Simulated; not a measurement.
A structure of (ScN)7/(ZrN)7 rock salt (110) superlattice on ZrN (the substrate's cell is 0.1 % off cubic on its mesh, so the two in-plane strains differ) off equilibrium:

```yaml
crystal:
  lattice:
    - [3.25033, 0.00000, 0.00000]
    - [0.00000, 4.59175, 0.00000]
    - [0.00000, 0.00000, 22.41598]
  atoms:
    - { symbol: Sc, position: [0.00000, 0.00000, 0.00000] }
    - { symbol: N, position: [0.00000, 0.50000, 0.00000] }
    - { symbol: Sc, position: [0.50000, 0.50000, 0.07036] }
    - { symbol: N, position: [0.50000, 0.00000, 0.07036] }
    - { symbol: Sc, position: [0.00000, 0.00000, 0.14071] }
    - { symbol: N, position: [0.00000, 0.50000, 0.14071] }
    - { symbol: Sc, position: [0.50000, 0.50000, 0.21107] }
    - { symbol: N, position: [0.50000, 0.00000, 0.21107] }
    - { symbol: Sc, position: [0.00000, 0.00000, 0.28143] }
    - { symbol: N, position: [0.00000, 0.50000, 0.28143] }
    - { symbol: Sc, position: [0.50000, 0.50000, 0.35178] }
    - { symbol: N, position: [0.50000, 0.00000, 0.35178] }
    - { symbol: Sc, position: [0.00000, 0.00000, 0.42214] }
    - { symbol: N, position: [0.00000, 0.50000, 0.42214] }
    - { symbol: Zr, position: [0.50000, 0.50000, 0.49357] }
    - { symbol: N, position: [0.50000, 0.00000, 0.49357] }
    - { symbol: Zr, position: [0.00000, 0.00000, 0.56607] }
    - { symbol: N, position: [0.00000, 0.50000, 0.56607] }
    - { symbol: Zr, position: [0.50000, 0.50000, 0.63857] }
    - { symbol: N, position: [0.50000, 0.00000, 0.63857] }
    - { symbol: Zr, position: [0.00000, 0.00000, 0.71107] }
    - { symbol: N, position: [0.00000, 0.50000, 0.71107] }
    - { symbol: Zr, position: [0.50000, 0.50000, 0.78357] }
    - { symbol: N, position: [0.50000, 0.00000, 0.78357] }
    - { symbol: Zr, position: [0.00000, 0.00000, 0.85607] }
    - { symbol: N, position: [0.00000, 0.50000, 0.85607] }
    - { symbol: Zr, position: [0.50000, 0.50000, 0.92857] }
    - { symbol: N, position: [0.50000, 0.00000, 0.92857] }
```

All values below come from PBE (plane waves to 420 eV, PAW). No spin–orbit coupling. Its k-point mesh 11×8×2, Fermi–Dirac width 0.05 eV.

What forces act on the atoms (eV/Å, in the order given), and what is the pressure?


```json
[
 {"atom": "Sc1", "Fx": "0.000", "Fy": "0.000", "Fz": "0.519"},
 {"atom": "N2", "Fx": "0.000", "Fy": "0.000", "Fz": "-0.484"},
 {"atom": "Sc3", "Fx": "0.000", "Fy": "0.000", "Fz": "0.480"},
 {"atom": "N4", "Fx": "0.000", "Fy": "0.000", "Fz": "-0.376"},
 {"atom": "Sc5", "Fx": "0.000", "Fy": "0.000", "Fz": "0.123"},
 {"atom": "N6", "Fx": "0.000", "Fy": "0.000", "Fz": "-0.180"},
 {"atom": "Sc7", "Fx": "0.000", "Fy": "0.000", "Fz": "0.000"},
 {"atom": "N8", "Fx": "0.000", "Fy": "0.000", "Fz": "0.000"},
 {"atom": "Sc9", "Fx": "0.000", "Fy": "0.000", "Fz": "-0.123"},
 {"atom": "N10", "Fx": "0.000", "Fy": "0.000", "Fz": "0.180"},
 {"atom": "Sc11", "Fx": "0.000", "Fy": "0.000", "Fz": "-0.480"},
 {"atom": "N12", "Fx": "0.000", "Fy": "0.000", "Fz": "0.376"},
 {"atom": "Sc13", "Fx": "0.000", "Fy": "0.000", "Fz": "-0.519"},
 {"atom": "N14", "Fx": "0.000", "Fy": "0.000", "Fz": "0.484"},
 {"atom": "Zr15", "Fx": "0.000", "Fy": "0.000", "Fz": "0.050"},
 {"atom": "N16", "Fx": "0.000", "Fy": "0.000", "Fz": "0.051"},
 {"atom": "Zr17", "Fx": "0.000", "Fy": "0.000", "Fz": "0.107"},
 {"atom": "N18", "Fx": "0.000", "Fy": "0.000", "Fz": "0.002"},
 {"atom": "Zr19", "Fx": "0.000", "Fy": "0.000", "Fz": "-0.163"},
 {"atom": "N20", "Fx": "0.000", "Fy": "0.000", "Fz": "0.002"},
 {"atom": "Zr21", "Fx": "0.000", "Fy": "0.000", "Fz": "0.000"},
 {"atom": "N22", "Fx": "0.000", "Fy": "0.000", "Fz": "0.000"},
 {"atom": "Zr23", "Fx": "0.000", "Fy": "0.000", "Fz": "0.163"},
 {"atom": "N24", "Fx": "0.000", "Fy": "0.000", "Fz": "-0.002"},
 {"atom": "Zr25", "Fx": "0.000", "Fy": "0.000", "Fz": "-0.107"},
 {"atom": "N26", "Fx": "0.000", "Fy": "0.000", "Fz": "-0.002"},
 {"atom": "Zr27", "Fx": "0.000", "Fy": "0.000", "Fz": "-0.050"},
 {"atom": "N28", "Fx": "0.000", "Fy": "0.000", "Fz": "-0.051"}
]
```

Pressure: -2.63 GPa.
